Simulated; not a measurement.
System: YN (model structure, started from the HgO type, Fm-3m, No. 225, 6 atoms in the cell). Method: PBE-D3(BJ) (PAW).

Settings: plane-wave cutoff 520 eV, 12×12×4 k mesh (along the axes of the cell as run), Fermi–Dirac smearing 0.01 eV, scalar-relativistic PAW data made under PBE.

Cell (relaxed at this level):

```
CELL_PARAMETERS angstrom
      3.44290     0.00000     0.00000
     -1.72145     2.98164     0.00000
      0.00000     0.00000     8.43310
ATOMIC_POSITIONS crystal
  Y  0.33333 0.33333 0.50000
  Y  0.66667 0.00000 0.83333
  Y  0.00000 0.66667 0.16667
  N  0.33334 0.33334 0.00000
  N  0.66666 0.00000 0.33333
  N  0.00000 0.66666 0.66667
```

Problem. What does this level give for the band gap and Γ–Γ gap?

Solution. 
- band gap = 0.17 eV (on the SCF k mesh)
- Γ–Γ gap = 3.16 eV

Spin–orbit coupling is not included.

Computed values are for the static lattice.

A model structure was made by putting elements into a prototype or built by hand; here it ended with the formula and space group of a phase in our tables.
